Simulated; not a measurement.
Troubleshooting the program: a failed run on a (001) slab of Fe (cut from a parent of space group no. 229; 6 atoms in the cell). The aim is a self-consistent single point with DFT, revPBE, plane waves, PAW files made with PBE.

This input was run:

Input:
```yaml
# Fe
crystal:
  lattice:
    - [2.86046300, 0.00000000, 0.00000000]
    - [0.00000000, 2.86046300, 0.00000000]
    - [0.00000000, 0.00000000, 17.15760000]
  atoms:
    - { element: Fe, position_ang: [0.00000000, 0.00000000, 6.43149204], spin: 4.0 }
    - { symbol: Fe, position_ang: [1.43023150, 1.43023150, 4.99999916], spin: 4.0 }
    - { symbol: Fe, position_ang: [0.00000000, 0.00000000, 9.29449497], spin: 4.0 }
    - { symbol: Fe, position_ang: [1.43023150, 1.43023150, 7.86300209], spin: 4.0 }
    - { symbol: Fe, position_ang: [0.00000000, 0.00000000, 12.15760084], spin: 4.0 }
    - { symbol: Fe, position_ang: [1.43023150, 1.43023150, 10.72610796], spin: 4.0 }
kpoints:
  mp_grid: { grid: [7, 7, 1] }
hamiltonian:
  xc: revpbe
  pseudopotentials: { paw: { folder: ./paw }, kind: paw }
magnetization:
  spin_polarized: true
efield:
  axis: 3
  dipole_correction: true
scf:
  occupations: { method: fermi_dirac, width: 0.1 }
output:
  forces: true
  eigenvalues: true
```

Log, with long lists cut:

```
Error: YAML parse error: error: line 8 column 9: unknown field `element`, expected one of symbol, position, position_ang, spin, spin_axis, wyckoff
  --> <input>:8:9
   |
 6 |     - [0.00000000, 0.00000000, 17.15760000]
 7 |   atoms:
 8 |     - { element: Fe, position_ang: [0.00000000, 0.00000000, 6.43149204], …
   |         ^ unknown field `element`, expected one of symbol, position, position_ang, spin, spin_axis, wyckoff
 9 |     - { symbol: Fe, position_ang: [1.43023150, 1.43023150, 4.99999916], s…
10 |     - { symbol: Fe, position_ang: [0.00000000, 0.00000000, 9.29449497], s…
   |
```

Q: Read the log: what does the program object to, and what is the fix?

A: The program does not know the word element. To fix it, write symbol. The program stopped before any SCF iteration.

The sound input it was made from differs as follows (other fixes are possible):
```diff
-    - { element: Fe, position_ang: [0.00000000, 0.00000000, 6.43149204], spin: 4.0 }
+    - { symbol: Fe, position_ang: [0.00000000, 0.00000000, 6.43149204], spin: 4.0 }
```

With that input, the run converged in 14 iterations: free energy E − TS (on the zero of these files) -26901.1655 eV; Fermi level (on the code's own zero) 7.31 eV; largest force (vector length) 0.317 eV/Å; size of the cell's spin moment 15.98 μB (DFT, revPBE, plane waves, PAW files made with PBE).

On the sound input: the starting cell comes from a database of computed structures (which also holds hypothetical and non-ambient phases and stackings), without a prior relaxation at this level. The slab is cut from that crystal, and its faces are unrelaxed. Its lattice was rescaled in the plane by a random factor within 2.5 % of one. The magnetic order is the one reached from the typed start; others were not searched systematically.

These are the values that this program gave, and no reference: magnetic slabs can end in a higher state.
